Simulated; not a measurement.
A 65-atom cell of Sn interstitial in graphite, charge 0, off equilibrium (a step of a relaxation). All values below come from PBE-D3(BJ), PAW (plane waves to 420 eV). 3×3×4 Γ-centred k-points, no spin polarisation. The relaxation began from host sites, with small random moves. Other starts of this defect can end lower.

```
65
Lattice="9.860 0.000 0.000 -4.930 8.539 0.000 0.000 0.000 6.750" Properties=species:S:1:pos:R:3 pbc="T T T"
C      0.019     0.002     1.853
C      0.015     0.003     4.950
C     -0.045     1.429     1.869
C      1.238     0.683     4.927
C     -1.240     2.146     1.912
C     -1.284     2.133     4.946
C     -1.224     3.589     1.775
C      0.005     2.854     4.992
C     -2.476     4.279     1.713
C     -2.465     4.277     5.020
C     -2.470     5.699     1.690
C     -1.232     4.984     5.031
C     -3.706     6.395     1.704
C     -3.694     6.404     5.038
C     -3.712     7.842     1.766
C     -2.455     7.111     5.025
C      2.441    -0.006     1.717
C      2.472    -0.013     4.961
C      2.455     1.427     1.739
C      3.707     0.716     5.017
C      1.235     2.161     1.826
C      1.276     2.122     4.891
C      1.260     3.559     1.756
C      2.494     2.877     4.979
C     -0.034     4.269     1.724
C      0.004     4.320     5.007
C     -0.006     5.698     1.686
C      1.235     4.989     5.034
C     -1.233     6.406     1.691
C     -1.230     6.409     5.046
C     -1.233     7.826     1.688
C     -0.001     7.117     5.048
C      4.922     0.002     1.687
C      4.927    -0.001     5.045
C      4.922     1.427     1.687
C      6.152     0.717     5.023
C      3.696     2.137     1.693
C      3.704     2.132     5.023
C      3.699     3.561     1.697
C      4.931     2.851     5.051
C      2.464     4.279     1.703
C      2.469     4.273     5.033
C      2.460     5.702     1.691
C      3.702     4.977     5.058
C      1.227     6.404     1.685
C      1.232     6.402     5.048
C      1.225     7.826     1.678
C      2.463     7.109     5.031
C      7.367     0.017     1.701
C      7.395    -0.001     4.979
C      7.363     1.421     1.753
C      8.600     0.707     4.983
C      6.152     2.141     1.700
C      6.156     2.136     5.018
C      6.158     3.563     1.702
C      7.367     2.851     4.962
C      4.930     4.273     1.690
C      4.931     4.271     5.053
C      4.930     5.690     1.701
C      6.160     4.980     5.051
C      3.690     6.405     1.699
C      3.691     6.399     5.045
C      3.679     7.809     1.741
C      4.950     7.079     5.016
Sn     0.013     1.453     6.475
```

**Question.** Which atoms (counted from 1) feel the largest forces, and how much energy is released by the end of this relaxation?

**Answer.** 
```json
[
 {"atom": "Sn65", "Fx": "0.43", "Fy": "-0.06", "Fz": "9.14", "size (eV/Å)": "9.15"},
 {"atom": "C2", "Fx": "-1.22", "Fy": "-4.20", "Fz": "-2.19", "size (eV/Å)": "4.89"},
 {"atom": "C8", "Fx": "-0.32", "Fy": "3.05", "Fz": "-3.02", "size (eV/Å)": "4.30"},
 {"atom": "C4", "Fx": "3.23", "Fy": "0.17", "Fz": "-2.77", "size (eV/Å)": "4.26"},
 {"atom": "C3", "Fx": "2.01", "Fy": "0.28", "Fz": "3.12", "size (eV/Å)": "3.72"},
 {"atom": "C52", "Fx": "-1.39", "Fy": "-1.07", "Fz": "-2.95", "size (eV/Å)": "3.44"}
]
```
Relaxation lowers the energy by 4.63 eV.
